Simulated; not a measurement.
SiC under load (space group P6_3mc), r2SCAN with spin-orbit coupling, rigid bands run with an electronic-structure code. Condition of this run: biaxial stress in the c plane of -15 GPa (compression positive) (the target of the relaxation). Band gap 2.75 eV, N_c = 3.01e19 cm⁻³ and N_v = 2.14e19 cm⁻³ at 300 K, conductivity masses along x (a = (3.16, 0.00, 0.00) Å; b = (-1.58, 2.74, 0.00) Å; c = (0.00, 0.00, 5.02) Å) of 0.254 mₑ (electrons) and 1.48 mₑ (holes). Take k_BT = 0.02585 eV.

Q: A film of it is 2 nm thick, with its normal along the direction named. Estimate the confinement energies in an infinite well.

A: ħ²π²/(2m t²) = 0.376 eV·nm²/(m/mₑ × t²) gives 370 meV for electrons and 63.5 meV for holes, so the gap would widen to about 3.18 eV. Finite barriers and nonparabolic bands lower this, and with several valleys or bands the heaviest mass along the normal sets the lowest level, not this average.

Q: What thermal injection velocity √(2k_BT/πm) limits a ballistic channel along the direction named?

A: 1.07e7 cm/s for electrons and 4.42e6 cm/s for holes, a ratio of √(m_h/m_e) = 2.41, for dilute carriers.

Q: Find the intrinsic carrier density and the intrinsic Fermi level.

A: n_i = √(N_c N_v) exp(−E_g/2k_BT) = 2.54e19 × exp(−53.19) = 2.0e-4 cm⁻³. The level lies (k_BT/2) ln(N_v/N_c) = -4 meV from mid-gap (positive towards the conduction band). Each 0.1 eV added to the gap lowers n_i by a factor of 6.9.

Rigid bands with the computed gap; masses take one relaxation time for all states. Geometry: cell and atoms relaxed with PBEsol.
